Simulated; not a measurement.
Consider V₃Si in the A15 (Cr3Si type) structure (space group Pm-3n, No. 223).

```
CELL_PARAMETERS angstrom
      4.64987     0.00000     0.00000
      0.00000     4.64987     0.00000
      0.00000     0.00000     4.64987
ATOMIC_POSITIONS crystal
  V  0.25000 0.00000 0.50000
  V  0.75000 0.00000 0.50000
  V  0.00000 0.50000 0.25000
  V  0.00000 0.50000 0.75000
  V  0.50000 0.25000 0.00000
  V  0.50000 0.75000 0.00000
  Si 0.00000 0.00000 0.00000
  Si 0.50000 0.50000 0.50000
```

Cartesian axes are those of the cell as printed.

Calculations: PBEsol, spin-orbit coupling left out, earlier PAW set.

For the base:

| Quantity | Value |
|---|---|
| Pressure | 0.0 GPa |

One thing is altered: biaxial strain +0.90 %, plane normal [110], relaxed out of plane (Cartesian); in-plane vectors clamped, the third vector and the atoms free.

### Question
What does the calculation give for the pressure and energy relative to the base after the change?

### Answer
The pressure (mean of the normal stresses, compression positive) goes from zero to -1.3 GPa; the energy increases by 1.4 meV/atom.

Without a gap, meshes like the base's 10×10×10 leave anisotropic stresses uncertain by several tenths of a GPa, and small strain energies with them. Stability against distortions was not tested. Starting moments died away, wholly or in part, for the base; another magnetic solution may exist. All final runs are without spin polarisation.
